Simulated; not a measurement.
Response to strain in CsSnI3

The parent structure is CsSnI₃ in the cubic perovskite structure (space group Pm-3m, No. 221).

```
CELL_PARAMETERS angstrom
      6.13052     0.00000     0.00000
      0.00000     6.13052     0.00000
      0.00000     0.00000     6.13052
ATOMIC_POSITIONS crystal
  Cs 0.00000 0.00000 0.00000
  Sn 0.50000 0.50000 0.50000
  I  0.50000 0.00000 0.50000
  I  0.00000 0.50000 0.50000
  I  0.50000 0.50000 0.00000
```

Cartesian axes are those of the cell as printed.

Strains are applied to the cell and any free atomic positions relax; under biaxial strain the out-of-plane vector relaxes too.

The values are results of PBEsol (PAW, no spin-orbit coupling), not measurements.

Notes on the quantities. in-plane stress: mean in-plane stress (compression positive).

| change | in-plane stress | shortest interatomic distance | ratio −ε⊥/ε∥ |
|---|---|---|---|
| base | – | 3.065 Å | – |
| biaxial strain +1.00 %, plane normal [111], relaxed out of plane | -0.2 GPa | 3.073 Å | 1.25 |
| biaxial strain +1.50 %, plane normal [111], relaxed out of plane | -0.3 GPa | 3.077 Å | 1.24 |
| biaxial strain +2.00 %, plane normal [111], relaxed out of plane | -0.4 GPa | 3.081 Å | 1.24 |
| biaxial strain +2.50 %, plane normal [111], relaxed out of plane | -0.5 GPa | 3.086 Å | 1.21 |

No phonon test of stability was made. Many cubic perovskites are stable only at high temperature; tilts and polar distortions were not tested.
